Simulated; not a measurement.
Here is the system:

```xyz
5
Lattice="5.5053 0.0000 0.0000 2.7527 4.7677 0.0000 2.7527 -1.5892 2.3621" Properties=species:S:1:pos:R:3 pbc="T T T"
Ba     0.0000     0.0000     0.0000
Ti     2.7527     1.5892     1.1810
O      1.3763     2.3839     0.0000
O      4.1290     2.3839     0.0000
O      2.7527     0.0000     0.0000
```

No spin polarisation.

Calculations: PBE, spin-orbit coupling left out, earlier PAW set. k-mesh 8×8×8 (Γ-centred); smearing 0.05 eV (Fermi–Dirac).

### Question
What is the computed gap character?

### Answer
Direct at Γ.

### Question
Predict the pressure (mean of the normal stresses, compression positive).

### Answer
8.55 GPa.

### Question
What space group does the calculation give?

### Answer
R-3m (No. 166).

The cells carry an imposed strain or load. No phonon test of stability was made. All final runs are without spin polarisation. The cell was made from BaTiO3 in the cubic perovskite structure (space group Pm-3m, No. 221) by this change: biaxial strain −3.15 %, plane normal [111], relaxed out of plane. Many cubic perovskites are stable only at high temperature; tilts and polar distortions were not tested. This is not the structure that BaTiO3 has at room temperature and ambient pressure.
